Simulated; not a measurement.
Consider this model of amorphous Si136H10.

```yaml
crystal:
  lattice:
    - [14.14734, 0.23822, -0.28039]
    - [0.23822, 13.82384, -0.04152]
    - [-0.28039, -0.04152, 14.23751]
  atoms:
    - { symbol: Si, position: [0.63007, 0.50147, 0.00174] }
    - { symbol: Si, position: [0.10160, 0.09398, 0.81147] }
    - { symbol: Si, position: [0.08031, 0.57514, 0.53656] }
    - { symbol: Si, position: [0.17909, 0.31204, 0.34578] }
    - { symbol: Si, position: [0.16709, 0.57132, 0.05681] }
    - { symbol: Si, position: [0.33615, 0.34130, 0.03021] }
    - { symbol: Si, position: [0.28839, 0.45820, 0.22576] }
    - { symbol: Si, position: [0.19299, 0.32294, 0.17700] }
    - { symbol: Si, position: [0.76825, 0.62939, 0.16690] }
    - { symbol: Si, position: [0.05415, 0.73927, 0.56921] }
    - { symbol: Si, position: [0.65354, 0.42290, 0.33793] }
    - { symbol: Si, position: [0.66090, 0.91264, 0.88684] }
    - { symbol: Si, position: [0.31597, 0.51437, 0.00459] }
    - { symbol: Si, position: [0.95392, 0.10846, 0.63216] }
    - { symbol: Si, position: [0.67360, 0.64836, 0.92684] }
    - { symbol: Si, position: [0.82281, 0.78293, 0.69657] }
    - { symbol: Si, position: [0.28130, 0.87149, 0.64570] }
    - { symbol: Si, position: [0.18458, 0.42031, 0.66918] }
    - { symbol: Si, position: [0.28253, 0.57634, 0.43486] }
    - { symbol: Si, position: [0.27557, 0.86873, 0.38970] }
    - { symbol: Si, position: [0.69434, 0.05229, 0.73101] }
    - { symbol: Si, position: [0.02834, 0.78284, 0.14617] }
    - { symbol: Si, position: [0.78697, 0.36026, 0.78521] }
    - { symbol: Si, position: [0.36718, 0.67471, 0.20588] }
    - { symbol: Si, position: [0.55739, 0.30174, 0.40457] }
    - { symbol: Si, position: [0.64835, 0.08582, 0.88318] }
    - { symbol: Si, position: [0.46213, 0.66369, 0.64721] }
    - { symbol: Si, position: [0.58832, 0.13896, 0.36096] }
    - { symbol: Si, position: [0.53502, 0.54700, 0.84789] }
    - { symbol: Si, position: [0.08882, 0.42403, 0.07433] }
    - { symbol: Si, position: [0.91597, 0.70140, 0.95501] }
    - { symbol: Si, position: [0.53717, 0.85071, 0.79909] }
    - { symbol: Si, position: [0.66485, 0.79887, 0.00519] }
    - { symbol: Si, position: [0.86754, 0.29785, 0.41736] }
    - { symbol: Si, position: [0.94898, 0.43712, 0.32262] }
    - { symbol: Si, position: [0.25606, 0.53792, 0.85239] }
    - { symbol: Si, position: [0.15487, 0.93032, 0.81894] }
    - { symbol: Si, position: [0.97183, 0.46521, 0.59828] }
    - { symbol: Si, position: [0.41381, 0.82527, 0.15095] }
    - { symbol: Si, position: [0.29660, 0.70464, 0.85777] }
    - { symbol: Si, position: [0.16525, 0.14500, 0.95920] }
    - { symbol: Si, position: [0.10580, 0.47998, 0.80366] }
    - { symbol: Si, position: [0.00189, 0.17360, 0.23665] }
    - { symbol: Si, position: [0.58332, 0.68631, 0.76469] }
    - { symbol: Si, position: [0.34077, 0.20108, 0.14884] }
    - { symbol: Si, position: [0.13714, 0.79341, 0.43359] }
    - { symbol: Si, position: [0.27288, 0.90270, 0.08478] }
    - { symbol: Si, position: [0.07441, 0.09825, 0.37655] }
    - { symbol: Si, position: [0.07701, 0.70994, 0.00644] }
    - { symbol: Si, position: [0.38776, 0.44397, 0.78580] }
    - { symbol: Si, position: [0.41914, 0.29940, 0.30135] }
    - { symbol: Si, position: [0.36022, 0.20011, 0.65184] }
    - { symbol: Si, position: [0.22709, 0.28765, 0.90705] }
    - { symbol: Si, position: [0.85945, 0.22989, 0.01769] }
    - { symbol: Si, position: [0.84292, 0.05165, 0.37770] }
    - { symbol: Si, position: [0.76152, 0.03204, 0.51730] }
    - { symbol: Si, position: [0.50806, 0.38850, 0.04773] }
    - { symbol: Si, position: [0.78940, 0.92029, 0.79011] }
    - { symbol: Si, position: [0.48764, 0.33409, 0.88625] }
    - { symbol: Si, position: [0.11648, 0.86709, 0.66298] }
    - { symbol: Si, position: [0.80804, 0.48382, 0.08723] }
    - { symbol: Si, position: [0.44328, 0.42268, 0.19242] }
    - { symbol: Si, position: [0.44572, 0.04754, 0.98659] }
    - { symbol: Si, position: [0.93785, 0.12150, 0.80632] }
    - { symbol: Si, position: [0.21181, 0.94821, 0.23679] }
    - { symbol: Si, position: [0.30842, 0.41277, 0.38941] }
    - { symbol: Si, position: [0.94525, 0.15394, 0.47028] }
    - { symbol: Si, position: [0.82560, 0.28730, 0.64151] }
    - { symbol: Si, position: [0.03854, 0.93406, 0.41308] }
    - { symbol: Si, position: [0.89522, 0.99038, 0.90755] }
    - { symbol: Si, position: [0.12560, 0.16396, 0.12513] }
    - { symbol: Si, position: [0.29259, 0.06572, 0.03879] }
    - { symbol: Si, position: [0.30510, 0.08715, 0.26954] }
    - { symbol: Si, position: [0.76867, 0.76701, 0.43034] }
    - { symbol: Si, position: [0.28597, 0.31271, 0.75250] }
    - { symbol: Si, position: [0.49276, 0.16009, 0.87883] }
    - { symbol: Si, position: [0.56727, 0.54462, 0.43388] }
    - { symbol: Si, position: [0.31843, 0.95214, 0.79217] }
    - { symbol: Si, position: [0.97103, 0.56071, 0.73846] }
    - { symbol: Si, position: [0.82338, 0.41923, 0.53259] }
    - { symbol: Si, position: [0.81534, 0.77102, 0.08285] }
    - { symbol: Si, position: [0.50920, 0.88403, 0.28225] }
    - { symbol: Si, position: [0.42371, 0.88469, 0.91360] }
    - { symbol: Si, position: [0.54571, 0.98224, 0.69528] }
    - { symbol: Si, position: [0.72961, 0.12796, 0.27505] }
    - { symbol: Si, position: [0.47141, 0.05380, 0.27327] }
    - { symbol: Si, position: [0.96100, 0.48209, 0.16233] }
    - { symbol: Si, position: [0.33112, 0.96377, 0.52005] }
    - { symbol: Si, position: [0.42632, 0.63161, 0.95023] }
    - { symbol: Si, position: [0.63957, 0.40297, 0.86369] }
    - { symbol: Si, position: [0.11361, 0.15794, 0.65072] }
    - { symbol: Si, position: [0.46403, 0.41934, 0.48764] }
    - { symbol: Si, position: [0.42490, 0.62276, 0.35747] }
    - { symbol: Si, position: [0.07550, 0.32418, 0.59190] }
    - { symbol: Si, position: [0.96868, 0.64437, 0.22442] }
    - { symbol: Si, position: [0.91775, 0.28180, 0.87499] }
    - { symbol: Si, position: [0.76717, 0.32297, 0.12449] }
    - { symbol: Si, position: [0.25239, 0.11780, 0.55543] }
    - { symbol: Si, position: [0.98847, 0.94862, 0.57335] }
    - { symbol: Si, position: [0.89446, 0.81004, 0.55199] }
    - { symbol: Si, position: [0.21544, 0.61517, 0.20753] }
    - { symbol: Si, position: [0.65983, 0.67281, 0.51687] }
    - { symbol: Si, position: [0.79902, 0.49141, 0.38274] }
    - { symbol: Si, position: [0.14602, 0.64629, 0.35032] }
    - { symbol: Si, position: [0.51355, 0.74597, 0.04653] }
    - { symbol: Si, position: [0.94553, 0.92285, 0.07152] }
    - { symbol: Si, position: [0.72095, 0.64948, 0.68210] }
    - { symbol: Si, position: [0.94508, 0.72150, 0.79276] }
    - { symbol: Si, position: [0.61078, 0.25603, 0.09353] }
    - { symbol: Si, position: [0.30719, 0.70808, 0.68961] }
    - { symbol: Si, position: [0.19202, 0.81519, 0.94702] }
    - { symbol: Si, position: [0.72443, 0.03211, 0.13541] }
    - { symbol: Si, position: [0.67547, 0.88090, 0.33021] }
    - { symbol: Si, position: [0.22636, 0.15714, 0.39690] }
    - { symbol: Si, position: [0.04977, 0.00904, 0.17891] }
    - { symbol: Si, position: [0.83113, 0.64783, 0.32691] }
    - { symbol: Si, position: [0.42984, 0.78868, 0.39147] }
    - { symbol: Si, position: [0.41732, 0.49884, 0.62960] }
    - { symbol: Si, position: [0.55129, 0.52859, 0.25514] }
    - { symbol: Si, position: [0.61950, 0.99495, 0.44472] }
    - { symbol: Si, position: [0.49879, 0.12862, 0.12742] }
    - { symbol: Si, position: [0.60294, 0.65907, 0.16959] }
    - { symbol: Si, position: [0.71868, 0.16505, 0.61171] }
    - { symbol: Si, position: [0.25354, 0.56246, 0.60046] }
    - { symbol: Si, position: [0.06890, 0.36343, 0.91448] }
    - { symbol: Si, position: [0.99694, 0.58414, 0.38800] }
    - { symbol: Si, position: [0.79146, 0.89097, 0.20419] }
    - { symbol: Si, position: [0.84244, 0.24678, 0.25766] }
    - { symbol: Si, position: [0.03697, 0.31781, 0.42464] }
    - { symbol: Si, position: [0.78007, 0.08668, 0.98952] }
    - { symbol: Si, position: [0.42038, 0.07989, 0.75192] }
    - { symbol: Si, position: [0.51825, 0.77017, 0.53510] }
    - { symbol: Si, position: [0.50098, 0.94042, 0.54299] }
    - { symbol: Si, position: [0.82217, 0.56389, 0.93842] }
    - { symbol: Si, position: [0.81631, 0.52440, 0.77572] }
    - { symbol: Si, position: [0.93191, 0.94104, 0.28255] }
    - { symbol: H, position: [0.79448, 0.95096, 0.58134] }
    - { symbol: H, position: [0.60458, 0.73408, 0.24773] }
    - { symbol: H, position: [0.62139, 0.00728, 0.11776] }
    - { symbol: H, position: [0.03000, 0.78352, 0.79135] }
    - { symbol: H, position: [0.94702, 0.19730, 0.07497] }
    - { symbol: H, position: [0.11343, 0.80478, 0.21043] }
    - { symbol: H, position: [0.43738, 0.24950, 0.60176] }
    - { symbol: H, position: [0.63625, 0.21870, 0.99744] }
    - { symbol: H, position: [0.62035, 0.20023, 0.57990] }
    - { symbol: H, position: [0.40423, 0.60580, 0.13233] }
```

Computed with PBE, scalar-relativistic without spin-orbit coupling (plane waves to 420 eV, PAW). Neutral PBE cell, which sets pressure and energy (the geometry was relaxed on the zone centre alone): sampling: a 2×2×2 Γ-centred mesh; Fermi-Dirac width 0.05 eV; no spin polarisation.

Preparation: random packing, an ab initio melt and quench, and a relaxation. The hot cell started wider than the set density and was brought back towards it in steps. It is a model cell: composition and starting density were chosen by hand, and all elements were melted together. No dispersion term was used. Its density started from a set value of 2.33 and ended at 2.29 g/cm³. The simulated quench (nominally 860 K/ps over its main leg) is rapid and tends to freeze in more defects than a deposited or slowly cooled glass has. A cell of this size samples the disorder only roughly. Volume and shape were free in the relaxation.

Q: Give the pressure, the energy against reference phases and the spacing of the highest filled and lowest empty levels.

A: 
```yaml
Pressure on a 2×2×2 Γ-centred mesh: 0.02 GPa
Largest force and stress component on that mesh (the relaxation ran on the zone centre alone): 0.20 eV/Å and 0.1 GPa
Energy relative to silicon + H2 gas (lowest mix at this level among the phases computed, not always the ambient ones): 0.320 eV/atom
Gap on a 2×2×2 Γ-centred mesh (PBE): within the smearing (under twice its width)
```

Q: At PBE and the zone centre, how localised are the states just below and above the Fermi level (participation number: the atoms over which a state spreads)?

A: The highest filled state is spread over 75.1 atoms' worth, largest on Si34, with weights by element (charge in smoothed Voronoi cells) Si 0.98, H 0.02. The lowest empty state is spread over 70.0 atoms' worth, largest on Si90, with weights by element (charge in smoothed Voronoi cells) Si 0.97, H 0.03.

On the 2×2×2 mesh the levels at the Fermi energy are partly filled, while at the zone centre alone a spacing of 0.23 eV remains. A closed spacing in one fast-quenched cell at PBE doesn't show the material to be a metal.

Neighbours within Si-Si 2.72 Å, Si-H 1.74 Å, H-H 0.90 Å count as bonded.

A PBE run started with 1 μB on atoms that lack a bond or may hold spare charge lost its moments; other starts weren't tried.
